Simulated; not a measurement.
The starting structures come from a database of crystals and need not be the phases stable at ambient conditions.

Evanescent states of BaWO4 (I4_1/a, not sure to be the ambient phase, 12 atoms a cell, 17.0 Å³ an atom, -2 GPa at this level) along the normal of (110)

Computed with r2SCAN (plane waves, PAW).

The gap is the functional's own, uncorrected, and κ follows it; spin-orbit coupling is left out. Mid-gap values are interpolated between the computed energies.

Energies count from the valence-band top; κ is the least over a 6×6 mesh across the current.

```json
[
 {"E (eV)": "0.12", "κ (1/Å)": "0.207", "where": "Γ"},
 {"E (eV)": "0.36", "κ (1/Å)": "0.341", "where": "Γ"},
 {"E (eV)": "0.60", "κ (1/Å)": "0.419", "where": "Γ"},
 {"E (eV)": "0.84", "κ (1/Å)": "0.454", "where": "off Γ"},
 {"E (eV)": "1.08", "κ (1/Å)": "0.469", "where": "off Γ"},
 {"E (eV)": "1.32", "κ (1/Å)": "0.479", "where": "off Γ"},
 {"E (eV)": "1.56", "κ (1/Å)": "0.485", "where": "off Γ"},
 {"E (eV)": "1.80", "κ (1/Å)": "0.488", "where": "off Γ"},
 {"E (eV)": "2.04", "κ (1/Å)": "0.488", "where": "off Γ"},
 {"E (eV)": "2.28", "κ (1/Å)": "0.486", "where": "off Γ"},
 {"E (eV)": "2.52", "κ (1/Å)": "0.481", "where": "off Γ"},
 {"E (eV)": "2.76", "κ (1/Å)": "0.475", "where": "off Γ"},
 {"E (eV)": "3.00", "κ (1/Å)": "0.466", "where": "off Γ"},
 {"E (eV)": "3.24", "κ (1/Å)": "0.454", "where": "off Γ"},
 {"E (eV)": "3.48", "κ (1/Å)": "0.440", "where": "off Γ"},
 {"E (eV)": "3.72", "κ (1/Å)": "0.422", "where": "off Γ"},
 {"E (eV)": "3.96", "κ (1/Å)": "0.401", "where": "off Γ"},
 {"E (eV)": "4.20", "κ (1/Å)": "0.374", "where": "off Γ"},
 {"E (eV)": "4.44", "κ (1/Å)": "0.340", "where": "off Γ"},
 {"E (eV)": "4.68", "κ (1/Å)": "0.294", "where": "off Γ"},
 {"E (eV)": "4.92", "κ (1/Å)": "0.223", "where": "off Γ"}
]
```

Problem. How thick must the barrier be to attenuate the transmission by 10^6 when the electrodes' Fermi level lies at 4.20 eV, and what attenuation does that film give at 0.36 eV?

Solution. d = 6 ln 10 / (2 × 0.374) = 18.5 Å. At 0.36 eV it gives 6 × 0.341/0.374 = 5.5 decades.
